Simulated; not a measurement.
**What isotropic strain −0.55 % does to SnS**

The reference is SnS (space group Cmcm, No. 63; a = 4.0547 Å, b = 11.3473 Å, c = 4.0599 Å; a molecular crystal).

Now apply this change: an isotropic linear strain of −0.55 %; the atoms relax in the strained cell.

Method: plane-wave PAW DFT at the PBE-D3(BJ) level (unnamed code 420 eV), without spin-orbit coupling, earlier PAW set. Settings: 9×9×8 k-points, 0.05 eV Fermi–Dirac smearing.

The volume per atom shrinks by 0.38 Å³, from 23.35 Å³ to 22.97 Å³ and the space group stays Cmcm (No. 63). The shortest interatomic distance remains 2.599 Å and the energy rises by 0.9 meV/atom. The band gap falls by 0.11 eV (0.18 eV → 0.07 eV) and the gap character goes from indirect, C₀ → Y to indirect, Σ₀ → Y. The smallest direct gap decreases by 0.07 eV to 0.54 eV and the width of the top valence band increases by 0.10 eV (2.90 eV → 3.00 eV). The largest internal atomic displacement amounts to 0.011 Å.

Final structure:

```xyz
4
Lattice="2.0162 -5.6425 0.0000 2.0162 5.6425 0.0000 0.0000 0.0000 4.0375" Properties=species:S:1:pos:R:3 pbc="T T T"
Sn     2.0162    -4.2644     1.0094
Sn     2.0162     4.2644     3.0282
S      2.0162    -1.6654     1.0094
S      2.0162     1.6654     3.0282
```

Stability against distortions was not tested. The zero or small gap of SnS can change with the level of theory.
